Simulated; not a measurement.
We look at the energy of one form of SnS over another. The value is E(A) − E(B), in meV per atom.

A: SnS (Cmcm), 4 atoms in the cell; the high-temperature form, relaxed from a symmetric start with no random displacement, so it keeps Cmcm and may be a saddle rather than a minimum of the static energy, k-point mesh 10×8×10 on the run's own vectors.
```
CELL_PARAMETERS angstrom
      4.05445     0.00000     0.00000
      0.00000     0.00000    -4.06038
     -2.02722     5.67347     0.00000
ATOMIC_POSITIONS crystal
  Sn 0.12315 0.25000 0.24629
  Sn 0.87685 0.75000 0.75371
  S  0.35213 0.25000 0.70427
  S  0.64787 0.75000 0.29573
```

B: SnS (Pnma), 8 atoms in the cell, k-point mesh 8×8×4 on the run's own vectors.
```yaml
crystal:
  lattice:
    - [0.00000, 3.99883, 0.00000]
    - [0.00000, 0.00000, 4.26478]
    - [11.14597, 0.00000, 0.00000]
  atoms:
    - { symbol: S, position: [0.25000, 0.47489, 0.85298] }
    - { symbol: S, position: [0.75000, 0.52511, 0.14702] }
    - { symbol: S, position: [0.75000, 0.97489, 0.64702] }
    - { symbol: S, position: [0.25000, 0.02511, 0.35298] }
    - { symbol: Sn, position: [0.25000, 0.11280, 0.11826] }
    - { symbol: Sn, position: [0.75000, 0.88720, 0.88174] }
    - { symbol: Sn, position: [0.75000, 0.61280, 0.38174] }
    - { symbol: Sn, position: [0.25000, 0.38720, 0.61826] }
```

Computed with an electronic-structure code (plane waves, PAW), its PAW set soft_1, cutoff 420 eV. The structures are at rest with PBE+D3(BJ); other levels are single points on them. HSE06 runs on coarser k-point meshes, mended by the PBE difference between the two meshes. Neutral cells; Fermi-Dirac smearing of at most 0.05 eV in the solids, energies taken to zero width. The lattices are those relaxed with PBE+D3(BJ), so at other levels the solids can be strained, which adds to the spread. A dispersion term (D3(BJ), or D4 for r2SCAN) was computed beside these levels and is taken off wherever the name lacks it. Space groups of crystals are read within 0.01 Å. Static lattices, no vibrational contributions. No structure search was made; lower ones may exist. Spin-orbit coupling is left out.

Problem. What value does PBE+D3(BJ) give?

Solution. 10 meV/atom for A less B, so SnS (Pnma) (B) lies lower.

Problem. List the value at the remaining levels and say how far they part.

Solution. 
```tsv
Functional	value (meV/atom)	less PBE+D3(BJ)
HSE06	23	13
```

The levels shown span 13 meV/atom, from PBE+D3(BJ) (10) to HSE06 (23).

The program is an electronic-structure code.
